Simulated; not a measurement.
## A computed series for NaI: response to strain

Consider NaI in the rock salt structure (space group Fm-3m, No. 225; a = 6.402 Å). Axes: x, y, z lie along the cube axes.

Strains are applied to the cell and any free atomic positions relax.

Level of theory: PBEsol (PAW; 420 eV plane waves; no SOC).

Notes on the quantities. pressure: mean of the normal stresses, compression positive; energy relative to the base: free energy F.

```csv
change,pressure,energy relative to the base,band gap,shortest interatomic distance,electron mass
base,0.01 GPa,0 meV/atom,3.60 eV,6.049 bohr,0.26 mₑ (at Γ)
uniaxial strain ε_zz = −3.00 %,0.61 GPa,+3.9 meV/atom,3.67 eV,5.868 bohr,0.25 mₑ (at Γ)
uniaxial strain ε_zz = −2.50 %,0.50 GPa,+2.6 meV/atom,3.66 eV,5.898 bohr,0.25 mₑ (at Γ)
uniaxial strain ε_zz = −2.00 %,0.39 GPa,+1.6 meV/atom,3.64 eV,5.928 bohr,0.25 mₑ (at Γ)
uniaxial strain ε_zz = −0.50 %,0.10 GPa,+0.1 meV/atom,3.61 eV,6.019 bohr,0.26 mₑ (at Γ)
uniaxial strain ε_zz = +0.50 %,-0.07 GPa,+0.1 meV/atom,3.58 eV,6.049 bohr,0.26 mₑ (at Γ)
uniaxial strain ε_zz = +1.50 %,-0.23 GPa,+0.7 meV/atom,3.55 eV,6.049 bohr,0.26 mₑ (at Γ)
uniaxial strain ε_zz = +2.00 %,-0.30 GPa,+1.3 meV/atom,3.53 eV,6.049 bohr,0.26 mₑ (at Γ)
uniaxial strain ε_zz = +2.50 %,(withheld),(withheld),(withheld),6.049 bohr,0.26 mₑ (at Γ)
uniaxial strain ε_zz = +3.00 %,-0.43 GPa,+2.9 meV/atom,3.50 eV,6.049 bohr,0.26 mₑ (at Γ)
```

### Question
What belongs in the blanks?

### Answer

- uniaxial strain ε_zz = +2.50 %, pressure: -0.37 GPa
- uniaxial strain ε_zz = +2.50 %, energy relative to the base: +2.0 meV/atom
- uniaxial strain ε_zz = +2.50 %, band gap: 3.51 eV

Spin-orbit coupling, missing from the scalar runs, can matter with I. Masses are band curvatures over ±0.01 Å⁻¹ around the edge. Stability against distortions was not tested.
